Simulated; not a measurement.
ZnS (F-43m), PBEsol, rigid bands: band gap 2.08 eV, N_c = 1.83e18 cm⁻³ and N_v = 7.97e19 cm⁻³ at 300 K, conductivity masses of 0.179 mₑ (electrons) and 0.740 mₑ (holes). Take k_BT = 0.02585 eV.

What built-in voltage has an abrupt junction with N_A = 1e17 and N_D = 1e17 cm⁻³, all dopants ionised?

V_bi = E_g/e − (k_BT/e) ln(N_c N_v/(N_A N_D)) = 2.08 − 0.02585 × 9.59 = 1.83 V. It follows the computed gap one for one.

Find the intrinsic carrier density and the intrinsic Fermi level.

n_i = √(N_c N_v) exp(−E_g/2k_BT) = 1.21e19 × exp(−40.23) = 4.1e1 cm⁻³. The level lies (k_BT/2) ln(N_v/N_c) = 49 meV from mid-gap (positive towards the conduction band). Each 0.1 eV added to the gap lowers n_i by a factor of 6.9.

What thermal injection velocity √(2k_BT/πm) limits a ballistic channel?

1.27e7 cm/s for electrons and 6.25e6 cm/s for holes, a ratio of √(m_h/m_e) = 2.03, for dilute carriers.

Rigid, parabolic bands with the computed gap; masses take one relaxation time for all states. Spin-orbit coupling is left out; where it splits the top of the valence band, N_v and the p-type Seebeck coefficient come out somewhat high without it.
